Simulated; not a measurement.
Cubic perovskite RbZnF₃ was calculated with dielectric-dependent PBE hybrid (PAW).

Settings: plane-wave cutoff 460 eV, 6×6×6 k mesh, Fermi–Dirac smearing 0.01 eV, exact-exchange fraction 0.396 as found, scalar-relativistic PAW data made under PBE.

Cell (measured lattice):

```
CELL_PARAMETERS angstrom
      4.12200     0.00000     0.00000
      0.00000     4.12200     0.00000
      0.00000     0.00000     4.12200
ATOMIC_POSITIONS crystal
  Rb 0.00000 0.00000 0.00000
  Zn 0.50000 0.50000 0.50000
  F  0.50000 0.00000 0.50000
  F  0.00000 0.50000 0.50000
  F  0.50000 0.50000 0.00000
```

Give the computed band gap and smallest direct gap on the k points sampled.


band gap: 8.98 eV (on the SCF k mesh)
smallest direct gap on the k points sampled: 10.21 eV

Note: cell and atoms aren't relaxed at this level (pressure -0.8 GPa).

Spin–orbit coupling is not included.

The computed numbers hold no vibrational or temperature effects.

Cost on a shared machine: about 2.7 core-minutes (a rough figure).

The program is a code for electronic structure.
